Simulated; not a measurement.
## HF on monolayer 1H MoS2, one in a 3x3 cell, started at the site 'bridge S-S (span 3.2 Å)'

Host crystal: monolayer 1H MoS2, with a band gap (PBE, scalar-relativistic without spin-orbit coupling).

Level of theory: PBE with D3(BJ) dispersion (plane waves to 420 eV, PAW).

Slab: 29 atoms; k 2x2x1, smearing 0.01 eV, dipole-corrected; 1 atoms held, the rest relaxed; no symmetry held; no spin, no spin-orbit, no U. At the end no host atom lies within bonding distance. In D3-corrected PBE it is, or lies within 0.03 eV of, the lowest of the starts that converged.

- adsorption energy against HF(g) = -0.18 eV
- change of the step from the bottom to the top vacuum level, against the clean slab = 0.80 eV
- energy released by relaxation = 0.64 eV
- height of the binding atom over the mean of the host atoms within 0.3 Å of the top one = 2.940 Å
- nearest host atoms of the binding atom = S at 3.16 Å, S at 3.60 Å, S at 3.96 Å
- largest move of a host atom = 0.02 Å
- note = in the relaxation the adsorbate left its starting site by 0.5 Å
- cost = roughly 20 core-minutes

A negative adsorption energy means that the adsorbate is more stable on the surface than in its reference.
